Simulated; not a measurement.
A bare Be wire along [0001], 31 atoms a period, stretched and compressed along its axis from its relaxed period of 3.549 Å, atoms relaxed at each length.

Method: PBE (plane waves to 420 eV, PAW). Mesh 1×1×18. No spin polarisation. It repeats along c; a and b span vacuum. An idealised model, cut from the bulk lattice. Only distortions within the start's symmetry and period were free. Buckling under compression is shut out by symmetry and the short period. Energies are free energies at a Fermi–Dirac width of 0.05 eV, from the unstrained cell.

| strain (%) | energy (meV a period) | axial force (nN) |
|---|---|---|
| -3.0 | ___ | ___ |
| -1.5 | ___ | ___ |
| 0.0 | 0 | +0.01 |
| +1.5 | +56 | +3.33 |
| +3.0 | +218 | +6.37 |
| +6.0 | +817 | +11.66 |

Problem. Some entries are withheld; supply them.

Solution. 
- -1.5, energy (meV a period): +57
- -1.5, axial force (nN): -3.43
- -3.0, energy (meV a period): +226
- -3.0, axial force (nN): -6.80
